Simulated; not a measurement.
```
CELL_PARAMETERS angstrom
     26.79742     0.00000     0.00000
     12.84043    18.94864    -0.96697
      0.00000     0.00000     3.86787
ATOMIC_POSITIONS crystal
  Si 0.12254 0.00845 0.51271
  Si 0.06280 0.13292 0.54729
  Si 0.12638 0.17397 0.55695
  Si 0.06569 0.29884 0.57796
  Si 0.99806 0.00770 0.02736
  Si 0.93871 0.13140 0.06285
  Si 0.00131 0.17374 0.05810
  Si 0.94075 0.29822 0.08116
  Si 0.00380 0.33990 0.08545
  Si 0.94178 0.46457 0.09307
  Si 0.87919 0.33890 0.59092
  Si 0.81739 0.46354 0.59993
  Si 0.37417 0.00416 0.55216
  Si 0.31383 0.13030 0.57005
  Si 0.37640 0.17318 0.59608
  Si 0.31606 0.29933 0.61398
  Si 0.24789 0.00657 0.01512
  Si 0.18813 0.13197 0.04811
  Si 0.25171 0.17351 0.07548
  Si 0.19099 0.29952 0.09150
  Si 0.25367 0.34277 0.11726
  Si 0.19281 0.46920 0.13185
  Si 0.12871 0.34088 0.59603
  Si 0.06677 0.46604 0.60176
  Si 0.12977 0.50849 0.62710
  Si 0.06134 0.63174 0.57391
  Si 0.11016 0.68559 0.46001
  Si 0.05325 0.80686 0.50830
  Si 0.00405 0.50729 0.10352
  Si 0.93726 0.63163 0.07610
  Si 0.99900 0.67406 0.07748
  Si 0.93457 0.79884 0.05772
  Si 0.99263 0.84617 0.02277
  Si 0.93260 0.96951 0.04645
  Si 0.87284 0.83994 0.56620
  Si 0.81104 0.96458 0.57520
  Si 0.62454 0.00464 0.58817
  Si 0.56385 0.12952 0.60918
  Si 0.62743 0.17056 0.61883
  Si 0.56769 0.29503 0.65342
  Si 0.49924 0.00396 0.07464
  Si 0.43853 0.12997 0.09066
  Si 0.50210 0.17152 0.11802
  Si 0.44234 0.29692 0.15101
  Si 0.50637 0.33780 0.16616
  Si 0.44770 0.46286 0.21422
  Si 0.38063 0.33954 0.66099
  Si 0.32163 0.46488 0.70811
  Si 0.38648 0.50556 0.72912
  Si 0.33499 0.63033 0.82531
  Si 0.35525 0.67315 0.34079
  Si 0.30375 0.79792 0.43701
  Si 0.25952 0.50710 0.21964
  Si 0.21114 0.63095 0.33153
  Si 0.23266 0.67369 0.84924
  Si 0.17920 0.79877 0.94702
  Si 0.24253 0.84063 0.95191
  Si 0.18386 0.96568 0.99997
  Si 0.11857 0.84380 0.46651
  Si 0.05914 0.96754 0.51263
  Si 0.87198 0.00890 0.55971
  Si 0.81250 0.13238 0.59011
  Si 0.87773 0.17110 0.57603
  Si 0.81825 0.29459 0.60643
  Si 0.74948 0.00526 0.08497
  Si 0.68892 0.12974 0.10802
  Si 0.75152 0.17208 0.10328
  Si 0.69217 0.29578 0.13878
  Si 0.75763 0.33398 0.11970
  Si 0.69760 0.45732 0.14335
  Si 0.63109 0.33595 0.65350
  Si 0.57166 0.45968 0.69961
  Si 0.63699 0.49663 0.65782
  Si 0.58007 0.61789 0.70629
  Si 0.62889 0.67174 0.59223
  Si 0.56046 0.79499 0.53905
  Si 0.51104 0.50472 0.21910
  Si 0.45758 0.62979 0.31685
  Si 0.47910 0.67254 0.83457
  Si 0.43071 0.79638 0.94648
  Si 0.49742 0.83428 0.03431
  Si 0.43656 0.96071 0.04888
  Si 0.36861 0.83861 0.45801
  Si 0.30960 0.96394 0.50513
  Si 0.87971 0.50581 0.59896
  Si 0.81453 0.63028 0.58451
  Si 0.87569 0.67321 0.58164
  Si 0.81052 0.79767 0.56717
  Si 0.75566 0.50465 0.10842
  Si 0.69122 0.62943 0.08864
  Si 0.75296 0.67185 0.09005
  Si 0.68618 0.79619 0.06262
  Si 0.74845 0.83891 0.07306
  Si 0.68643 0.96358 0.08068
  Si 0.62346 0.83744 0.56438
  Si 0.56152 0.96260 0.57011
```

Relaxed with PBE.

Q: Which line defects does this cell hold, and where do they run?

A: Si (diamond structure), 30 degree partial dipole on the glide set: two lines along the third cell vector, Burgers vector (1.12, 0.00, 1.93) Å and its opposite, glide plane {111}, near (x, y) = (24, 14) Å and (12, 11) Å.
